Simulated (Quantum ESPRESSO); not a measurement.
A self-consistent single point of KTlO2 (R-3m, 4 atoms in the cell) with Quantum ESPRESSO

Level of theory: LDA (PZ), GBRV 1.5 ultrasoft (LDA) pseudopotentials (plane waves; Quantum ESPRESSO).

Input as run:

```fortran
&CONTROL
   calculation = 'scf',
   outdir = './work',
   pseudo_dir = './',
   tprnfor = .true.,
   tstress = .true.,
/
&SYSTEM
   ibrav = 0,
   nat = 4,
   ntyp = 3,
   ecutwfc = 40,
   ecutrho = 200,
   occupations = 'smearing',
   smearing = 'fermi-dirac',
   degauss = 0.00147,
/
&ELECTRONS
   conv_thr = 1e-10,
/
ATOMIC_SPECIES
K     39.0983  k_lda_v1.4.uspp.F.UPF
Tl   204.3800  tl_lda_v1.2.uspp.F.UPF
O     15.9990  o_lda_v1.2.uspp.F.UPF
ATOMIC_POSITIONS {crystal}
K     0.500000000    0.500000000    0.500000000
Tl    0.000000000    0.000000000    0.000000000
O     0.732079000    0.732079000    0.732079000
O     0.267921000    0.267921000    0.267921000
K_POINTS {automatic}
5 5 5  0 0 0
CELL_PARAMETERS {angstrom}
   1.718126137     0.991960588     6.071729000
  -1.718126137     0.991960588     6.071729000
   0.000000000    -1.983921175     6.071729000
```

The program printed (abridged):

```
     Message from routine setup:
     using ibrav=0 with symmetry is DISCOURAGED, use correct ibrav instead
     G-vector sticks info
     --------------------
     sticks:   dense  smooth     PW     G-vecs:    dense   smooth      PW
     Sum        1203     967    313                20043    14315    2691

     bravais-lattice index     =            0
     lattice parameter (alat)  =      12.0709  a.u.
     unit-cell volume          =     418.9958 (a.u.)^3
     number of atoms/cell      =            4
     number of atomic types    =            3
     number of electrons       =        34.00
     number of Kohn-Sham states=           21
     kinetic-energy cutoff     =      40.0000  Ry
     charge density cutoff     =     200.0000  Ry
     scf convergence threshold =      1.0E-10
     mixing beta               =       0.7000
     number of iterations used =            8  plain     mixing
     Exchange-correlation= SLA  PZ   NOGX NOGC
                           (   1   1   0   0   0   0   0)

     crystal axes: (cart. coord. in units of alat)
               a(1) = (   0.268977   0.155294   0.950545 )
               a(2) = (  -0.268977   0.155294   0.950545 )
               a(3) = (   0.000000  -0.310588   0.950545 )

     reciprocal axes: (cart. coord. in units 2 pi/alat)
               b(1) = (  1.858895  1.073233  0.350676 )
               b(2) = ( -1.858895  1.073233  0.350676 )
               b(3) = (  0.000000 -2.146467  0.350676 )

     ./k_lda_v1.4.uspp.F.UPF
     Pseudo is Ultrasoft + core correction, Zval =  9.0
     Using radial grid of  841 points,  6 beta functions with:
     Q(r) pseudized with  6 coefficients,  rinner =    1.500   1.500   1.500
                                                       1.500   1.500

     ./tl_lda_v1.2.uspp.F.UPF
     Pseudo is Ultrasoft + core correction, Zval = 13.0
     Using radial grid of  899 points,  6 beta functions with:
     Q(r) pseudized with  6 coefficients,  rinner =    1.100   1.100   1.100
                                                       1.100   1.100

     ./o_lda_v1.2.uspp.F.UPF
     Pseudo is Ultrasoft + core correction, Zval =  6.0
     Using radial grid of  737 points,  5 beta functions with:
     Q(r) pseudized with  8 coefficients,  rinner =    0.900   0.900   0.900
                                                       0.900   0.900

     atomic species   valence    mass     pseudopotential
     K                 9.00    39.09830     K ( 1.00)
     Tl               13.00   204.38000     Tl( 1.00)
     O                 6.00    15.99900     O ( 1.00)

     12 Sym. Ops., with inversion, found

   Cartesian axes

     site n.     atom                  positions (alat units)
         1        K      tau(   1) = (   0.0000000   0.0000000   1.4258170  )
         2        Tl     tau(   2) = (   0.0000000   0.0000000   0.0000000  )
         3        O      tau(   3) = (   0.0000000   0.0000000   2.0876213  )
         4        O      tau(   4) = (   0.0000000   0.0000000   0.7640126  )

     number of k points=    19  Fermi-Dirac smearing, width (Ry)=  0.0015
                       cart. coord. in units 2pi/alat
        k(    1) = (   0.0000000   0.0000000   0.0000000), wk =   0.0160000
        k(    2) = (   0.0000000  -0.4292934   0.0701352), wk =   0.0960000
        k(    3) = (   0.0000000  -0.8585867   0.1402705), wk =   0.0960000
   [... 16 lines left out ...]

     Dense  grid:    20043 G-vectors     FFT dimensions: (  60,  60,  60)

     Smooth grid:    14315 G-vectors     FFT dimensions: (  50,  50,  50)

     Initial potential from superposition of free atoms

     starting charge      33.4938, renormalised to      34.0000

     negative rho (up, down):  4.923E-02 0.000E+00

     Self-consistent Calculation

     iteration #  1     ecut=    40.00 Ry     beta= 0.70
     Davidson diagonalization with overlap
     ethr =  1.00E-02,  avg # of iterations =  6.3

     negative rho (up, down):  5.482E-02 0.000E+00

     total energy              =    -265.85510744 Ry
     estimated scf accuracy    <       0.97785511 Ry

     iteration #  2     ecut=    40.00 Ry     beta= 0.70
     Davidson diagonalization with overlap
     ethr =  2.88E-03,  avg # of iterations =  3.4

     negative rho (up, down):  5.484E-02 0.000E+00

     total energy              =    -266.09087780 Ry
     estimated scf accuracy    <       2.08423224 Ry

     iteration #  3     ecut=    40.00 Ry     beta= 0.70
     Davidson diagonalization with overlap
     ethr =  2.88E-03,  avg # of iterations =  2.5

     negative rho (up, down):  5.651E-02 0.000E+00

     total energy              =    -266.41064779 Ry
     estimated scf accuracy    <       0.02339650 Ry

   [... 7 blocks of this kind left out ...]

     iteration # 11     ecut=    40.00 Ry     beta= 0.70
     Davidson diagonalization with overlap
     ethr =  1.68E-11,  avg # of iterations =  5.7

     negative rho (up, down):  5.648E-02 0.000E+00

     total energy              =    -266.43916179 Ry
     estimated scf accuracy    <          2.2E-09 Ry

     iteration # 12     ecut=    40.00 Ry     beta= 0.70
     Davidson diagonalization with overlap
     ethr =  6.60E-12,  avg # of iterations =  2.2

     negative rho (up, down):  5.648E-02 0.000E+00

     End of self-consistent calculation

          k = 0.0000 0.0000 0.0000 (  1799 PWs)   bands (ev):

   -20.4343  -8.9961  -8.2318  -3.8103  -3.7197  -3.7197  -2.0879  -2.0879
    -2.0352  -1.5773  -1.5773   3.3697   6.5526   6.5526   6.8699   7.4192
     7.4192   8.4491  12.7535  13.5102  16.5700

          k = 0.0000-0.4293 0.0701 (  1804 PWs)   bands (ev):

   -20.3846  -8.7853  -8.2646  -4.0402  -3.9096  -3.7984  -1.9465  -1.9297
    -1.7904  -1.5813  -1.5416   3.0090   5.8862   6.2378   6.4846   6.9295
     7.4144   9.8532  13.4027  14.1793  15.8829

   [... 17 blocks of this kind left out ...]

     the Fermi energy is     8.0033 ev

!    total energy              =    -266.43916179 Ry
     estimated scf accuracy    <          2.6E-11 Ry
     smearing contrib. (-TS)   =      -0.00000000 Ry
     internal energy E=F+TS    =    -266.43916179 Ry

     The total energy is F=E-TS. E is the sum of the following terms:
     one-electron contribution =     -54.61834235 Ry
     hartree contribution      =      51.26284165 Ry
     xc contribution           =     -85.25892875 Ry
     ewald contribution        =    -177.82473233 Ry

     convergence has been achieved in  12 iterations

     negative rho (up, down):  5.648E-02 0.000E+00

     Forces acting on atoms (cartesian axes, Ry/au):

     atom    1 type  1   force =     0.00000000    0.00000000    0.00000000
     atom    2 type  2   force =     0.00000000   -0.00000000    0.00000000
     atom    3 type  3   force =     0.00000000   -0.00000000    0.00056003
     atom    4 type  3   force =     0.00000000    0.00000000   -0.00056003

     Total force =     0.000792     Total SCF correction =     0.000022

     negative rho (up, down):  5.648E-02 0.000E+00
          total   stress  (Ry/bohr**3)                   (kbar)     P=      -44.46
  -0.00028367   0.00000000  -0.00000000          -41.73        0.00       -0.00
   0.00000000  -0.00028367   0.00000000            0.00      -41.73        0.00
  -0.00000000   0.00000000  -0.00033930           -0.00        0.00      -49.91

   JOB DONE.
```

The run converged in 12 iterations.

The starting cell comes from a database of computed structures (which also holds hypothetical and non-ambient phases and stackings), without a prior relaxation at this level. Its lattice was rescaled by up to half a per cent. With a pressure of about -4 GPa the cell is away from its equilibrium volume at this level.
